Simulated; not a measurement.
Start from MoS2 in the 3R-MoS2 type structure (space group R3m, No. 160; a = 3.153 Å, c = 17.994 Å (hexagonal axes); layered, stacked along the Cartesian z axis).

Perturbation: the cell is scaled by 0.9814 in all directions; the atoms relax in the strained cell.

Computed with plane-wave PAW DFT at the PBE-D3(BJ) level (unnamed code 420 eV), no spin-orbit coupling, earlier PAW set.

Base, band edges from the VBM (valence, conduction): Γ -1.09, 1.94; F -1.37, 1.52; S₂ -0.80, 0.98; S₀ -0.80, 0.98; L -1.57, 1.58; H₀ -0.82, 1.01; H₂ -0.82, 1.01; T 0.00, 2.08 eV.

Problem. Give the band edges at the high-symmetry points of the new zone, measured from its valence-band maximum.

Solution. 
```
point  valence edge (eV)  conduction edge (eV)
-----  -----------------  --------------------
Γ                  -1.01                  2.05
T                   0.00                  2.19
H₂                 -0.79                  1.25
H₀                 -0.79                  1.25
L                  -1.43                  1.81
S₀                 -0.78                  1.22
S₂                 -0.78                  1.22
F                  -1.40                  1.74
```

The gap is 0.64 eV, indirect, T → Γ–S₀ (56 % along).

Semilocal Kohn–Sham gaps tend to fall short of experiment. No phonon test of stability was made.
